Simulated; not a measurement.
# SnO: pressure series

The reference is SnO (space group Cmce, No. 64; a = 4.509 Å, b = 5.163 Å, c = 12.144 Å; each Sn has four O neighbours in an extended network). This is not the tetragonal litharge form that SnO ordinarily takes.

Cell and atoms are relaxed at each pressure.

Computed with an electronic-structure code, r2SCAN+rVV10, PAW, cutoff 500 eV, no SOC.

Candidates:
(a) pressure 3 GPa
(b) pressure 0.7 GPa
(c) pressure 5 GPa
(d) pressure 0.3 GPa

For the base:

| Item | Value |
|---|---|
| Band gap | 1.64 eV |

**Question.** Order them by band gap, highest first.

**Answer.** (d) pressure 0.3 GPa (1.60 eV), (b) pressure 0.7 GPa (1.55 eV), (a) pressure 3 GPa (1.37 eV), (c) pressure 5 GPa (1.27 eV)

Load acts through the strain it causes; cell and atoms are relaxed under it. No phonon test of stability was made. No other phases were tried under pressure.
